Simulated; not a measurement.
Short convergence ladders for a (100) slab of MgH2 (cut from a parent of space group no. 136; 12 atoms in the cell)

```yaml
crystal:
  lattice:
    - [4.53356, 0.00000, 0.00000]
    - [0.00000, 3.02906, 0.00000]
    - [0.00000, 0.00000, 22.57749]
  atoms:
    - { symbol: Mg, position: [0.00000, 0.00000, 0.44980] }
    - { symbol: Mg, position: [0.50000, 0.50000, 0.34940] }
    - { symbol: H, position: [0.30400, 0.00000, 0.31004] }
    - { symbol: H, position: [0.19600, 0.50000, 0.41044] }
    - { symbol: H, position: [0.80400, 0.50000, 0.48916] }
    - { symbol: H, position: [0.69600, 0.00000, 0.38876] }
    - { symbol: Mg, position: [0.00000, 0.00000, 0.65060] }
    - { symbol: Mg, position: [0.50000, 0.50000, 0.55020] }
    - { symbol: H, position: [0.30400, 0.00000, 0.51084] }
    - { symbol: H, position: [0.19600, 0.50000, 0.61125] }
    - { symbol: H, position: [0.80400, 0.50000, 0.68996] }
    - { symbol: H, position: [0.69600, 0.00000, 0.58956] }
```

Base method: PBE (plane waves, PAW).

Base settings: basis.ecutwfc = 30.9 Ry; kpoints.mp_grid.grid = 5 7 1; hamiltonian.xc = pbe; hamiltonian.pseudopotentials = {kind: paw} (the program's default PAW files); scf.occupations.method = fermi_dirac; scf.occupations.width = 0.0007 Ry.

The count of work is k-points × plane waves × bands × iterations; it is no time. Core times come from one kind of shared machine, to one figure; runs under 30 s give none.

**The vacuum**

The mesh stays at the base's, so the ladder's end is converged at best in this setting alone.

Only quantities that move along the ladder and can be compared are tabulated.

```csv
vacuum between outermost atoms (Å),free energy less the last step's (meV/atom),largest difference of a force vector from the last step's (eV/Å),gap on the mesh (eV),count of work / last
3.0,-4.39,0.057,3.417,0.30
4.0,-1.26,0.013,3.382,0.32
5.0,-0.38,0.004,3.366,0.35
6.0,-0.10,0.001,3.362,0.38
7.0,-0.02,0.000,3.361,0.40
8.0,0.00,0.000,3.361,0.43
10.0,0.00,0.000,3.360,0.48
12.0,0.00,0.000,3.360,0.53
14.0,0.00,0.000,3.360,0.58
17.0,0.00,0.000,3.360,0.66
20.0,0.00,0.000,3.361,0.86
25.0,0.00,0.000,3.361,0.87
30.0,0.00,0.000,3.361,1.0
```

Smallest vacuum between outermost atoms (Å) that holds the forces within 0.01 eV/Å of the last step, with all finer ones: 5.0, at 0.35 of the last step's count of work; the step before is off by 0.013 eV/Å.

Smallest vacuum between outermost atoms (Å) that holds the gap on the mesh within 0.02 eV of the last step, with all finer ones: 5.0, at 0.35 of the last step's count of work; the step before is off by 0.022 eV.

Smallest vacuum between outermost atoms (Å) that holds the free energy within 2 meV/atom of the last step, with all finer ones: 4.0, at 0.32 of the last step's count of work; the step before is off by 4.4 meV/atom.

**The plane-wave cutoff**

The mesh stays at the base's, so the ladder's end is converged at best in this setting alone.

Only quantities that move along the ladder and can be compared are tabulated.

```csv
basis.ecutwfc,free energy less the last step's (meV/atom),largest difference of a force vector from the last step's (eV/Å),gap on the mesh (eV),count of work / last
15.4 Ry,477.89,0.023,3.326,0.13
18.4 Ry,106.20,0.017,3.348,0.16
21.7 Ry,24.44,0.011,3.355,0.21
26.1 Ry,5.12,0.002,3.360,0.28
30.9 Ry,1.21,0.001,3.360,0.35
37.1 Ry,0.18,0.000,3.360,0.47
46.3 Ry,0.05,0.000,3.360,0.65
61.7 Ry,0.00,0.000,3.360,1.0
```

Coarsest basis.ecutwfc that holds the gap on the mesh within 0.02 eV of the last step, with all finer ones: 18.4 Ry, at 0.16 of the last step's count of work; the step before is off by 0.035 eV.

Coarsest basis.ecutwfc that holds the free energy within 0.5 meV/atom of the last step, with all finer ones: 37.1 Ry; the step before is off by 1.2 meV/atom.

Coarsest basis.ecutwfc that holds the forces within 0.01 eV/Å of the last step, with all finer ones: 26.1 Ry, at 0.28 of the last step's count of work; the step before is off by 0.011 eV/Å.

**The depth of the relaxed slab**

On a (100) slab of MgH2 (cut from a parent of space group no. 136; 6 atoms in the cell), and deeper slabs.

In this ladder: relax = atoms; relax.f_tol = 0.02 eV/Å.

The mesh stays at the base's, so the ladder's end is converged at best in this setting alone.

Only quantities that move along the ladder and can be compared are tabulated.

| atoms | gap on the mesh (eV) | relaxation steps | core time / last (rough) |
|---|---|---|---|
| 6 | 3.689 | 5 | 0.1 |
| 18 | 3.572 | 5 | 0.4 |
| 24 | 3.566 | 5 | 0.5 |
| 30 | 3.524 | 5 | 1 |

Smallest size that holds the gap on the mesh within 0.1 eV of the last step, with all finer ones: 18, at about 0.4 of the last step's time; the step before is off by 0.17 eV.

On the base run: the starting cell has typed, rounded lattice constants, without a prior relaxation at this level. The slab is cut from that crystal, and its faces are unrelaxed. Its lattice was rescaled by up to half a per cent. Another mesh or the band path of this cell gives a smaller gap, so this value is not converged in the mesh.

Keys are those of the program.
